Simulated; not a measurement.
**MgTe (P6₃/mmc, No. 194, 4 atoms in the cell; start mp-1017510; a measured phase of this formula has another space group): properties by level of theory**

```csv
level (code),lattice parameter a (Å),lattice parameter c (Å),cohesive energy (eV/atom)
LDA,4.137,6.743,3.39
PBE,4.232,6.883,2.79
PBE-D3(BJ),4.158,6.780,3.18
```

Caveats: the relaxation could not lower the start's symmetry, so the cell can be a saddle point above a distorted one (LDA, PBE, PBE-D3(BJ)). The program's density-functional and Hartree–Fock values are scalar-relativistic unless marked +SOC, with PAW data made under PBE.

Free atoms are spin-polarised, in the lowest state found; at levels without +SOC their spin–orbit coupling is left out.

The computed numbers hold no vibrational or temperature effects.

A start named mp-… is a Materials Project structure, which need not be a measured phase.

The program is a code for electronic structure.
